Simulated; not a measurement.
Consider Rb vacancy in RbAlF4 (P4/mbm), charge state -1. Calculation: PBE, PAW (plane waves to 420 eV).

Cell of 96 host sites held at the relaxed PBE lattice; the Γ point alone; Fermi-Dirac width 0.01 eV, spin-restricted; finite-size errors left in. Energies are static. The charge state is imposed; whether it is stable for some Fermi level was not computed. Forms of the defect that were not tried may lie lower.

One image of a converged migration path:

```yaml
crystal:
  lattice:
    - [10.44616, 0.00000, 0.00000]
    - [0.00000, 10.44616, 0.00000]
    - [0.00000, 0.00000, 12.83339]
  atoms:
    - { symbol: Rb, position: [0.24672, 0.00269, 0.74970] }
    - { symbol: Rb, position: [0.25965, 0.50357, 0.25067] }
    - { symbol: Rb, position: [0.24685, 0.50074, 0.75026] }
    - { symbol: Rb, position: [0.74516, 0.98902, 0.25070] }
    - { symbol: Rb, position: [0.74798, 0.00185, 0.75044] }
    - { symbol: Rb, position: [0.73063, 0.51878, 0.25033] }
    - { symbol: Rb, position: [0.74797, 0.50134, 0.74980] }
    - { symbol: Rb, position: [0.01145, 0.23743, 0.25083] }
    - { symbol: Rb, position: [0.99869, 0.25019, 0.75047] }
    - { symbol: Rb, position: [0.99911, 0.75456, 0.25028] }
    - { symbol: Rb, position: [0.99843, 0.74927, 0.75010] }
    - { symbol: Rb, position: [0.49455, 0.24989, 0.25052] }
    - { symbol: Rb, position: [0.49974, 0.25069, 0.75040] }
    - { symbol: Rb, position: [0.33242, 0.91661, 0.25019] }
    - { symbol: Rb, position: [0.49978, 0.74912, 0.75006] }
    - { symbol: Al, position: [0.24893, 0.25019, 0.99820] }
    - { symbol: Al, position: [0.24854, 0.24986, 0.50251] }
    - { symbol: Al, position: [0.24856, 0.74825, 0.99656] }
    - { symbol: Al, position: [0.24832, 0.74803, 0.50369] }
    - { symbol: Al, position: [0.74942, 0.25056, 0.99746] }
    - { symbol: Al, position: [0.74919, 0.25035, 0.50337] }
    - { symbol: Al, position: [0.74932, 0.75050, 0.99800] }
    - { symbol: Al, position: [0.74892, 0.75022, 0.50228] }
    - { symbol: Al, position: [0.99928, 0.00052, 0.99796] }
    - { symbol: Al, position: [0.99887, 0.00012, 0.50236] }
    - { symbol: Al, position: [0.99860, 0.49996, 0.99734] }
    - { symbol: Al, position: [0.99834, 0.49974, 0.50320] }
    - { symbol: Al, position: [0.50097, 0.00070, 0.99663] }
    - { symbol: Al, position: [0.50066, 0.00055, 0.50379] }
    - { symbol: Al, position: [0.49895, 0.50009, 0.99832] }
    - { symbol: Al, position: [0.49852, 0.49972, 0.50249] }
    - { symbol: F, position: [0.25244, 0.25427, 0.13580] }
    - { symbol: F, position: [0.24705, 0.24831, 0.64182] }
    - { symbol: F, position: [0.23307, 0.73110, 0.13287] }
    - { symbol: F, position: [0.25742, 0.75981, 0.64160] }
    - { symbol: F, position: [0.74195, 0.24038, 0.13499] }
    - { symbol: F, position: [0.75658, 0.25798, 0.64239] }
    - { symbol: F, position: [0.75747, 0.75251, 0.13522] }
    - { symbol: F, position: [0.74665, 0.74882, 0.64156] }
    - { symbol: F, position: [0.25148, 0.25440, 0.36487] }
    - { symbol: F, position: [0.24723, 0.24930, 0.85888] }
    - { symbol: F, position: [0.23233, 0.73181, 0.36735] }
    - { symbol: F, position: [0.25726, 0.76089, 0.85872] }
    - { symbol: F, position: [0.74083, 0.24148, 0.36578] }
    - { symbol: F, position: [0.75600, 0.25962, 0.85848] }
    - { symbol: F, position: [0.75611, 0.75222, 0.36503] }
    - { symbol: F, position: [0.74617, 0.74900, 0.85874] }
    - { symbol: F, position: [0.99493, 0.99688, 0.36468] }
    - { symbol: F, position: [0.00115, 0.00160, 0.85864] }
    - { symbol: F, position: [0.00747, 0.50727, 0.36562] }
    - { symbol: F, position: [0.99028, 0.49201, 0.85836] }
    - { symbol: F, position: [0.51721, 0.01626, 0.36745] }
    - { symbol: F, position: [0.48913, 0.99127, 0.85883] }
    - { symbol: F, position: [0.49687, 0.49170, 0.36525] }
    - { symbol: F, position: [0.50115, 0.50184, 0.85902] }
    - { symbol: F, position: [0.99418, 0.99782, 0.13555] }
    - { symbol: F, position: [0.99999, 0.00175, 0.64168] }
    - { symbol: F, position: [0.00786, 0.50886, 0.13482] }
    - { symbol: F, position: [0.99016, 0.49307, 0.64224] }
    - { symbol: F, position: [0.51747, 0.01679, 0.13295] }
    - { symbol: F, position: [0.48858, 0.99159, 0.64166] }
    - { symbol: F, position: [0.49651, 0.49316, 0.13559] }
    - { symbol: F, position: [0.49971, 0.50263, 0.64180] }
    - { symbol: F, position: [0.10634, 0.35779, 0.99712] }
    - { symbol: F, position: [0.10577, 0.35731, 0.50425] }
    - { symbol: F, position: [0.10846, 0.85885, 0.99596] }
    - { symbol: F, position: [0.10804, 0.85844, 0.50537] }
    - { symbol: F, position: [0.60715, 0.35785, 0.99547] }
    - { symbol: F, position: [0.60680, 0.35760, 0.50684] }
    - { symbol: F, position: [0.60826, 0.85915, 0.99714] }
    - { symbol: F, position: [0.60778, 0.85886, 0.50383] }
    - { symbol: F, position: [0.39047, 0.14085, 0.99494] }
    - { symbol: F, position: [0.39032, 0.14088, 0.50498] }
    - { symbol: F, position: [0.39016, 0.64109, 0.99594] }
    - { symbol: F, position: [0.38993, 0.64085, 0.50339] }
    - { symbol: F, position: [0.89183, 0.14319, 0.99556] }
    - { symbol: F, position: [0.89158, 0.14297, 0.50347] }
    - { symbol: F, position: [0.89152, 0.64236, 0.99368] }
    - { symbol: F, position: [0.89132, 0.64225, 0.50578] }
    - { symbol: F, position: [0.14076, 0.10869, 0.99975] }
    - { symbol: F, position: [0.14053, 0.10818, 0.50072] }
    - { symbol: F, position: [0.14033, 0.60724, 0.97959] }
    - { symbol: F, position: [0.14024, 0.60683, 0.52002] }
    - { symbol: F, position: [0.64212, 0.10890, 0.97997] }
    - { symbol: F, position: [0.64189, 0.10859, 0.52023] }
    - { symbol: F, position: [0.64098, 0.60847, 0.00094] }
    - { symbol: F, position: [0.64068, 0.60803, 0.49992] }
    - { symbol: F, position: [0.35674, 0.39204, 0.99215] }
    - { symbol: F, position: [0.35621, 0.39179, 0.50864] }
    - { symbol: F, position: [0.35940, 0.88983, 0.01423] }
    - { symbol: F, position: [0.35896, 0.88980, 0.48642] }
    - { symbol: F, position: [0.85657, 0.39274, 0.00716] }
    - { symbol: F, position: [0.85605, 0.39271, 0.49426] }
    - { symbol: F, position: [0.85751, 0.89262, 0.99155] }
    - { symbol: F, position: [0.85691, 0.89257, 0.50814] }
```
Cell charge -1.

Task: Which atoms (counted from 1) feel the largest forces?

Result: 
| atom | element | Fx | Fy | Fz (eV/Å) |
|---|---|---|---|---|
| 14 | Rb | -0.22 | 0.21 | -0.01 |
| 28 | Al | 0.01 | -0.02 | 0.05 |
| 2 | Rb | 0.01 | 0.04 | -0.01 |
| 29 | Al | 0.01 | -0.02 | -0.04 |
| 18 | Al | 0.01 | 0.00 | 0.04 |

Only atom 14, the hopping Rb, stands out; its force lies along the path. The band was converged to 0.05 eV/Å, so the other four forces are of the size of the residual left by the optimisation, and their order carries no meaning.
